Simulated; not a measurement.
Step by step: formation energy of MoSe2 (P6₃/mmc) from the elements

Consider the formation energy of MoSe2 (P6₃/mmc) from the elements. Reaction: 2 Se (P3₁21) + Mo (bcc) → MoSe2 (P6₃/mmc). The sign is products less reactants. The value is per atom of the solid.

MoSe2 (P6₃/mmc), 6 atoms in the cell; spin state with PBE: run without spin. Conventional cell: a = b = 3.277 Å, c = 12.725 Å, α = β = 90.00°, γ = 120.00°.

Method: PAW, neutral cells at 0 K with nuclei at rest, on structures from PBE+D3(BJ). The program runs with its default PAW set. Other levels take these structures. The lattices are those relaxed with PBE+D3(BJ), so at other levels the solids can be strained, which adds to the spread. A dispersion term (D3(BJ), or D4 for r2SCAN) was computed beside these levels and is taken off wherever the name lacks it. The d electrons get no Hubbard U.

Total energies of the cells in eV, at zero smearing width. They compare only within one column; the weights balance every element.

| cell | atoms | weight | r2SCAN | RPBE |
|---|---|---|---|---|
| MoSe2 (P6₃/mmc) | 6 | +1 | -31852.07983 | -31830.16265 |
| Se (P3₁21) | 3 | −4/3 | -16434.25153 | -16425.12624 |
| Mo (bcc) | 1 | −2 | -4967.59293 | -4963.00610 |

r2SCAN: (-31852.07983) − 4/3 × (-16434.25153) − 2 × (-4967.59293) = -4.559 eV; dividing by 6 atoms gives -0.76 eV/atom.

RPBE: (-31830.16265) − 4/3 × (-16425.12624) − 2 × (-4963.00610) = -3.982 eV; dividing by 6 atoms gives -0.66 eV/atom.

What follows from the r2SCAN value: A formula unit of MoSe2 has 3 atoms, so it forms with -0.7598 × 3 = -2.279 eV, or -219.9 kJ/mol at 96.485 kJ/mol per eV.
